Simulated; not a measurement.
LuRh$_{3}$B (Pm-3m), PBEsol, DFPT electron-phonon coupling, linearised Boltzmann equation: phonon-limited resistivity 21.9 μΩ·cm at 300 K, 29.8 μΩ·cm at 400 K, current-weighted mean free path 6.8 nm, Drude plasma energy 3.78 eV.

**Question.** Estimate the resistivity of a 80 nm square wire with diffuse walls from ρ ≈ ρ₀(1 + 3ℓ/4d).

**Answer.** 1 + 0.75 × 6.8/80 = 1.06, so ρ ≈ 23.3 μΩ·cm and a line 1 μm long has 36.4 Ω. The formula is the free-electron limit for d well above ℓ; grain boundaries add to it.

**Question.** Estimate the electronic thermal conductivity at 300 K by the Wiedemann-Franz law (L₀ = 2.44×10⁻⁸ W·Ω/K²).

**Answer.** L₀T/ρ = 2.44×10⁻⁸ × 300/(21.9×10⁻⁸) = 33.4 W/(m·K). Inelastic scattering puts the true Lorenz number somewhat under L₀ near and below the Debye temperature.

**Question.** What temperature coefficient of resistance follows, and how does it compare with 1/T?

**Answer.** (ρ₄₀₀ − ρ₃₀₀)/(100 K × ρ₃₀₀) = 3.61×10⁻³ K⁻¹, against 1/T = 3.33×10⁻³ K⁻¹ for a resistivity proportional to T. It lies higher because phonons are still being populated at 300 K; impurities would add a constant and lower it.

A metal at this level (no band gap). Only scattering by harmonic phonons is included (no impurities, grain boundaries, electron-electron scattering or thermal expansion). Spin-orbit coupling is left out, which matters with elements this heavy. The run warned that the eigensolver left some states short of its tolerance. Halving the electron mesh (20x20x20) moves the resistivity by up to 1 % at 300 K, the mean free path by up to 5 %. Smearing 0.20 eV; phonons on a 4x4x4 q mesh, which this run doesn't test.

Formula and space group known from diffraction (Crystallography Open Database), not checked to be the room-temperature form: LuRh3B (Pm-3m).
